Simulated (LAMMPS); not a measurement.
An MD run on a melt made from Si (diamond structure), 1728 atoms, at 1350 K and 0 GPa, brought to that temperature within a few picoseconds.

Level of theory: classical MD, pair style edip, file Si.edip (LAMMPS).

```
Quantity                                                                                                                                Value
-----------------------------------------------------------------------------------------  --------------------------------------------------
state found                                                                                                                            liquid
density                                                                                                                   2.330 ± 0.002 g/cm³
volume per atom                                                                                                               20.02 ± 0.01 Å³
enthalpy per atom                                                                                                           -3.937 ± 0.002 eV
first peak of g(r)                                                                                                         2.44 Å, height 3.8
coordination number                                                                                                  4.36 (counted to 2.82 Å)
most common Si-Si-Si angle                                                                 in the 3° bin centred on 106.5° (mean of all 105°)
self-diffusion coefficient of Si (not corrected for cell size; error set to 5 % at least)                         (1.62 ± 0.08) × 10^-5 cm²/s
shear viscosity (Green-Kubo)                                                                                                      9 ± 2 mPa s
mean frequency of the velocity spectrum                                                                                               9.7 THz
cost                                                                                                                   roughly 6 core-minutes
```

Potential: file Si.edip of the LAMMPS distribution; its header cites Justo, Bazant, Kaxiras, Bulatov and Yip, Phys Rev B, 58, 2539 (1998).

Caution: this liquid lies under the melting point of about 1580 K that Si.edip gives, so it is undercooled.

States go by the mean squared displacement: a species diffuses where it passes 1.5 Å², still rises and gives D over 1e-6 cm²/s; a crystal has left its structure where atoms lie 0.35 Å off their sites on average or a cubic box changes its shape by 3 %.

Errors shown are sampling errors alone.
